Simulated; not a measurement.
## Quick settings and what they miss: HgS (F-43m, 2 atoms in the cell)

Self-consistent single point.

```xyz
2
Lattice="0.0000 2.9768 2.9768 2.9768 0.0000 2.9768 2.9768 2.9768 0.0000" Properties=species:S:1:pos:R:3 pbc="T T T"
Hg     0.0000     0.0000     0.0000
S      1.4884     1.4884     1.4884
```

Level of theory: LDA (PW92), default PAW files made with PBE (plane waves).

Base settings: basis.ecutwfc = 420 eV; kpoints.mp_grid.grid = 7 7 7; hamiltonian.xc = lda; hamiltonian.pseudopotentials = {kind: paw} (the program's default PAW files); scf.occupations.method = cold; scf.occupations.width = 0.1 eV.

Tight run (finer mesh or higher cutoff; not a proven limit): basis.ecutwfc: 420 eV → 590 eV; kpoints.mp_grid.grid: 7 7 7 → 10 10 10; scf.convergence.dr2_threshold: default (1e-07 eV) → 1e-09 eV. It gave Fermi level (on the code's own zero) 7.20 eV; pressure -4.08 GPa.

Quick runs, as changes from the base:
- A: the base itself
- B: basis.ecutwfc: 420 eV → 210 eV; kpoints.mp_grid.grid: 7 7 7 → 2 2 2
- C: basis.ecutwfc: 420 eV → 295 eV; kpoints.mp_grid.grid: 7 7 7 → 8 8 8
- D: basis.ecutwfc: 420 eV → 210 eV; kpoints.mp_grid.grid: 7 7 7 → 8 8 8; scf.occupations.method: cold → fermi_dirac; scf.occupations.width: 0.1 eV → 0.136 eV; scf.convergence.dr2_threshold: default (1e-07 eV) → 0.001 eV

Energies are extrapolated to zero smearing width, which holds to low order in the width alone.

The count of work is k-points × plane waves × bands × iterations; it is no time. 

Pressures in the table are the program's without its Pulay estimate, at a fixed set of plane waves; the tight run's value above holds the estimate.

The starting cell comes from a database of computed structures (which also holds hypothetical and non-ambient phases and stackings), without a prior relaxation at this level. Its lattice was rescaled by a random factor within 2.5 % of one. In the base run, with a pressure of about -4 GPa the cell is away from its equilibrium volume at this level. The run gives no clean gap (levels at the Fermi energy touch, overlap or are partly filled at this smearing), which alone does not show that the compound is a metal.

```
run  energy less tight (meV/atom)  pressure less tight (GPa)  count of work / tight
---  ----------------------------  -------------------------  ---------------------
A                             1.9                      -0.01                   0.20
B                          4457.9                    -120.35                  0.012
C                            96.5                      -5.70                   0.19
D                          3833.9                    -120.15                  0.089
```

Among the runs at the tight run's level, the energy misses run from 1.9 to 4457.9 meV/atom.

Left out of this page: 2 runs of the series unsound by tests on forces, stress, charge or solver warnings.

Keys are those of the program.
